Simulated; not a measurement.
Si vacancy + Si vacancy + Ba interstitial in silicon

Calculation: PBE, PAW (plane waves to 420 eV). A 2×2×2 supercell of 64 sites was used; the energies come from a 2×2×2 shifted sampling of its zone. Sites at the start: the Si site; Si 2.37 Å away; midway between the emptied sites. Finite-size correction: monopole term and site-potential alignment. Dielectric constants: PBE linear response of the host. Host gap at this level: 0.61 eV. These values are not converged in cell size to better than tenths of an eV. Levels are measured in PBE's own, too narrow, gap. Spin–orbit coupling is left out. Each state is the lowest found from its start.

Formation energies E_f are given with the Fermi level at the valence-band maximum. Chemical conditions: impurity bounded by its compound with the host (Δμ(Si) = 0.00 eV, Δμ(Ba) = -1.14 eV, bounded by BaSi2 (Pnma); only phases computed here count, gases as isolated molecules at 0 K). Reference phases: Ba: bcc Ba, Si: silicon.

```csv
charge,moment (μB),point group,largest move off a lattice site (Å),image correction with alignment (eV),"E_f, impurity bounded by its compound with the host (eV)"
+1†,1.0,–,0.20,0.15,–
0,not spin-polarised,D3d,0.14,0.00,4.74
−1†,1.0,–,0.13,0.06,–
−2†,not spin-polarised,–,0.10,0.35,–
```

† Not settled in this cell, so no level is given: charge +1: a level filled in part, level within 0.1 eV of a band edge or past it; charge −1: a level filled in part; charge −2: a level filled in part, carriers not clearly localised, level within 0.1 eV of a band edge or past it.

Point groups are those of the whole cell at tolerances of 0.03 and 0.1 Å ("near" where only the looser one holds); none is given for unsettled states.

All states together cost about 90 core-minutes (a rough figure).
